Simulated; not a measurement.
Start from BaTiO3 (space group P4mm, No. 99; a = 3.9855 Å, c = 4.2013 Å).

(Cell as relaxed with PBE.)

Levels (PAW): PBE (420 eV, scalar-relativistic without spin-orbit coupling); r2SCAN (500 eV, scalar-relativistic without spin-orbit coupling).

Each level relaxes its own structure.

```
base                      PBE    r2SCAN
-------------------  --------  --------
volume per atom      13.35 Å³  12.98 Å³
lattice parameter a   3.985 Å   3.972 Å
band gap              1.84 eV   2.23 eV
```

One thing is altered: 0.133 electrons (PBE) or 0.130 electrons (r2SCAN, whose cell is smaller) added to each cell, a density of 2.0×10^21 cm⁻³, with a uniform compensating background at fixed cell and a 300 K Fermi–Dirac width.

```csv
quantity,PBE,r2SCAN
gap between the host's bands,2.00 eV,2.37 eV
shift of the gap caused by the change,+0.16 eV,+0.14 eV
Fermi level relative to the doped band's edge (positive inside the band; to 0.05 eV),+0.40 eV,+0.35 eV
gap character,"indirect, A → Γ","indirect, A → Γ"
largest internal atomic displacement,0.012 Å,0.015 Å
```

PBE's gap between the host's bands lies 0.36 eV below r2SCAN's; PBE's shift of the gap caused by the change lies 0.02 eV above r2SCAN's; the two agree on the gap character, and r2SCAN has a slightly lower Fermi level from the band edge and a slightly larger internal atomic displacement. Neither level is exact; r2SCAN is the comparison here, not a measurement.

Carriers are added with a uniform compensating background; total energy and stress of such cells depend on the potential's zero and are not compared. Relaxations can't break the symmetry they start with, and stability was not tested. Run without spin polarisation: BaTiO3.
